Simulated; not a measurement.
## A computed series for CaS: response to strain

Take CaS in the rock salt structure (space group Fm-3m, No. 225; a = 5.633 Å) as the base. Axes: x, y, z lie along the cube axes.

Strains are applied to the cell and any free atomic positions relax; under biaxial strain the out-of-plane vector relaxes too.

Computed with PBEsol, without spin-orbit coupling.

Notes on the quantities. pressure: mean of the normal stresses, compression positive.

| variant | pressure | ratio −ε⊥/ε∥ | band gap | smallest direct gap |
|---|---|---|---|---|
| base | 0.00 GPa | – | 2.16 eV | 3.00 eV |
| biaxial strain −2.00 %, plane normal [001], relaxed out of plane | 2.34 GPa | 0.34 | 2.05 eV | 2.88 eV |
| biaxial strain −1.50 %, plane normal [001], relaxed out of plane | 1.70 GPa | 0.34 | 2.08 eV | 2.91 eV |
| biaxial strain −1.00 %, plane normal [001], relaxed out of plane | 1.09 GPa | 0.33 | 2.11 eV | 2.94 eV |
| biaxial strain −0.50 %, plane normal [001], relaxed out of plane | 0.53 GPa | – | 2.13 eV | 2.97 eV |
| biaxial strain +0.50 %, plane normal [001], relaxed out of plane | -0.50 GPa | – | 2.17 eV | 3.01 eV |
| biaxial strain +1.50 %, plane normal [001], relaxed out of plane | -1.40 GPa | 0.33 | 2.20 eV | 3.01 eV |
| biaxial strain +2.00 %, plane normal [001], relaxed out of plane | -1.80 GPa | 0.33 | 2.22 eV | 3.02 eV |
| biaxial strain +2.50 %, plane normal [001], relaxed out of plane | -2.18 GPa | 0.32 | 2.23 eV | 3.02 eV |
| biaxial strain +3.00 %, plane normal [001], relaxed out of plane | ___ | 0.32 | ___ | 3.02 eV |

Some entries are withheld; estimate them.


- biaxial strain +3.00 %, plane normal [001], relaxed out of plane, pressure: -2.54 GPa
- biaxial strain +3.00 %, plane normal [001], relaxed out of plane, band gap: 2.24 eV

Whether these cells are dynamically stable was not tested.
